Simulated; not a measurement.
The parent structure is ZrS₂ in the CdI2 type structure (space group P-3m1, No. 164; a = 3.578 Å, c = 5.540 Å; layered, stacked along the Cartesian z axis). Axes: x lies along a and z along c of the hexagonal cell.

The values are results of DFT with PBEsol-D3(BJ), PAW potentials and a 420 eV plane-wave cutoff, spin-orbit coupling left out, not measurements.

Perturbation: uniaxial strain ε_zz = +2.00 %, all other strain components held at zero, atoms relaxed at fixed cell.

### Question
Predict the stress tensor and what it implies for the stiffness.

### Answer
Stress of the strained cell less that of the base (GPa, compression positive):
```
  -0.19    0.00    0.00
   0.00   -0.19    0.00
   0.00    0.00   -1.20
```

Then −Δσ_ii/ε with ε = 0.0200 gives secant stiffness values (nonlinear terms included at this strain): C33 ≈ 60 GPa.

Stability against distortions was not tested.
